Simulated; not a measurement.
**What uniaxial strain ε_xx = +3.00 % does to Re**

Start from Re in the hcp (Mg type) structure (space group P6_3/mmc, No. 194; a = 2.7764 Å, c = 4.4809 Å; relaxed with 0.1 eV smearing). Axes: x lies along a and z along c of the hexagonal cell.

It is then changed as follows: uniaxial strain ε_xx = +3.00 %, all other strain components held at zero, atoms relaxed at fixed cell.

Computed with PBE, no spin-orbit coupling. k-mesh 24×24×13 (Γ-centred); smearing 0.1 eV (Fermi–Dirac).

| quantity | base | changed | shift |
|---|---|---|---|
| space group | P6_3/mmc (No. 194) | Cmcm (No. 63) | – |
| shortest interatomic distance | 2.755 Å | 2.768 Å | +0.013 Å |
| energy relative to the base (free energy F) | 0 meV/atom | +23 meV/atom | +23 meV/atom |
| pressure (mean of the normal stresses, compression positive) | 0.0 GPa | -9.8 GPa | -9.8 GPa |
| band gap | zero | zero | – |
| largest internal atomic displacement | – | 0.012 Å | – |
| stress (xx, yy, zz, yz, xz, xy; compression positive) | – | (-15.4, -7.6, -6.5, 0.0, 0.0, 0.0) GPa | – |

Final structure:

```yaml
crystal:
  lattice:
    - [2.85972, 0.00000, 0.00000]
    - [-1.42986, 2.40445, 0.00000]
    - [0.00000, 0.00000, 4.48093]
  atoms:
    - { symbol: Re, position: [0.66906, 0.33812, 0.75000] }
    - { symbol: Re, position: [0.33094, 0.66188, 0.25000] }
```

Stability against distortions was not tested. The final runs are not spin-polarised.
